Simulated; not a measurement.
**Worked sum: formation energy of GaSi2P (Pmm2) from the elements**

Subject: the formation energy of GaSi2P (Pmm2) from the elements. Reaction: P (black phosphorus) + Ga (Cmce) + 2 Si (diamond) → GaSi2P (Pmm2). A negative value means that the right-hand side lies lower. The value is per atom of the solid.

GaSi2P (Pmm2), 4 atoms in the cell; this is a structure built by hand that this text hasn't matched to a measured one. Conventional cell: a = 3.833 Å, b = 3.846 Å, c = 5.427 Å, α = β = γ = 90.00°.

Setting: static, neutral cells (PAW) whose structures rest at the PBE+D3(BJ) level. The program runs with its default PAW set.

Total energies of the cells in eV, at zero smearing width. They compare only within one column; the weights balance every element.

```csv
cell,atoms,weight,PBE+D3(BJ)
GaSi2P (Pmm2),4,+4,-5811.97051
P (black phosphorus),4,−1,-3024.16021
Ga (Cmce),4,−1,-15133.25202
Si (diamond),2,−4,-1272.24291
```

PBE+D3(BJ): 4 × (-5811.97051) − (-3024.16021) − (-15133.25202) − 4 × (-1272.24291) = -1.498 eV; dividing by 16 atoms gives -0.09 eV/atom.

What follows from the PBE+D3(BJ) value: A formula unit of GaSi2P has 4 atoms, so it forms with -0.0936 × 4 = -0.374 eV, or -36.1 kJ/mol at 96.485 kJ/mol per eV.
